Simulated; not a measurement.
Band offset of SrO/LiCl (110) on SrO by the potential line-up, from a (110) superlattice of 7 layers of SrO and 7 of LiCl (both in the rock salt type), in-plane lattice that of SrO; the cell holds Sr7O7Li7Cl7. Offsets are the edge of LiCl less that of SrO.

Values marked by level come from PBE (plane waves to 420 eV, PAW); HSE06 (plane waves to 420 eV, PAW). Geometries and values that name no level are of the first. No spin–orbit coupling; PBE gaps are too small against experiment. Its k-point mesh 7×5×1, Fermi–Dirac width 0.01 eV. HSE06 ran on meshes of its own (6×4×6); its edges and gaps are taken over the mesh and over extra points off it, mostly where PBE has its edges.

| quantity (eV) | SrO | LiCl |
|---|---|---|
| valence edge over the bulk's mean potential (HSE06) | 4.371 | -1.436 |
| conduction edge over the same (HSE06) | 9.169 | 6.103 |

In the superlattice the mean electrostatic potential energy in LiCl lies +5.312 eV against that in SrO (PBE).

Task: Work out the offsets and the type of alignment.

Result: Valence: -1.436 − (4.371) + (+5.312) = -0.49 eV. Conduction: 6.103 − (9.169) + (+5.312) = +2.25 eV. The junction is type I (straddling).
